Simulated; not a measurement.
# A computed series for ZnS: response to strain

The reference is ZnS in the zinc blende structure (space group F-43m, No. 216; a = 5.357 Å). Axes: x, y, z lie along the cube axes.

Strains are applied to the cell and any free atomic positions relax.

Method: PBEsol, PAW, 420 eV (scalar-relativistic without spin-orbit coupling).

Candidates:
(a) tensor shear ε_xy = +1.43 %
(b) tensor shear ε_xy = +0.86 %
(c) tensor shear ε_xy = +0.29 %

Base values:

* **Band gap**: 2.09 eV

Question: Order them by band gap, highest first.

Answer: (c) tensor shear ε_xy = +0.29 % (2.07 eV), (b) tensor shear ε_xy = +0.86 % (2.03 eV), (a) tensor shear ε_xy = +1.43 % (1.99 eV)

No phonon test of stability was made.
